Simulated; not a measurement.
CsSnBr3: carrier doping

Consider CsSnBr3 in the cubic perovskite structure (space group Pm-3m, No. 221; a = 5.8288 Å).

Carriers are added at fixed cell with a uniform background; the Fermi–Dirac width is that of 300 K.

All numbers come from r2SCAN (PAW, spin-orbit coupling left out).

Candidates:
(a) electrons 3.0×10^21 cm⁻³
(b) holes 7.0×10^21 cm⁻³
(c) electrons 7.0×10^21 cm⁻³
(d) electrons 5.0×10^21 cm⁻³
(e) holes 3.0×10^21 cm⁻³

Notes on the quantities. Fermi level from band edge: Fermi level relative to the doped band's edge (positive inside the band; to 0.05 eV).

Problem. Order them by Fermi level from band edge, highest first.

Solution. (b) holes 7.0×10^21 cm⁻³ (+2.25 eV), (e) holes 3.0×10^21 cm⁻³ (+1.70 eV), (c) electrons 7.0×10^21 cm⁻³ (+1.10 eV), (d) electrons 5.0×10^21 cm⁻³ (+0.95 eV), (a) electrons 3.0×10^21 cm⁻³ (+0.70 eV)

Carriers are added with a uniform compensating background; total energy and stress of such cells depend on the potential's zero and are not compared; many-body gap narrowing is missing at this level. Whether these cells are dynamically stable was not tested. Many cubic perovskites are stable only at high temperature; tilts and polar distortions were not tested.
